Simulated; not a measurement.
Take LiCl in the rock salt structure (space group Fm-3m, No. 225) as the base.

```yaml
crystal:
  lattice:
    - [0.00000, 2.57519, 2.57519]
    - [2.57519, 0.00000, 2.57519]
    - [2.57519, 2.57519, 0.00000]
  atoms:
    - { symbol: Li, position: [0.00000, 0.00000, 0.00000] }
    - { symbol: Cl, position: [0.50000, 0.50000, 0.50000] }
```

Cartesian axes are those of the cell as printed.

Method: PBE, PAW, 420 eV (spin-orbit coupling left out).

Strains are applied to the cell and any free atomic positions relax.

One change was made to it. Results:

```csv
quantity,base,after
"valley order (the lowest conduction-band minima on the path, energy above the VBM, named in the base's zone)",Γ 6.26 eV; L along ⟨111⟩ 6.73 eV,Γ 6.22 eV; L along [1-11] 6.67 eV; L along [111] 6.72 eV
energy relative to the base (free energy F),0 meV/atom,+0.2 meV/atom
```

Q: Name the change that was made.
A) tensor shear ε_xy = +1.71 %
B) tensor shear ε_xy = +2.00 %
C) tensor shear ε_xy = +0.57 %

A: C, tensor shear ε_xy = +0.57 %. For comparison, the valley order in the other runs: tensor shear ε_xy = +2.00 % gives Γ 6.13 eV; L along [1-11] 6.51 eV; L along [111] 6.70 eV; X along [001] 7.60 eV; tensor shear ε_xy = +1.71 % gives Γ 6.15 eV; L along [1-11] 6.54 eV; L along [111] 6.70 eV; X along [001] 7.63 eV.

The levels and masses belong to the bands next to the band gap. No phonon test of stability was made.
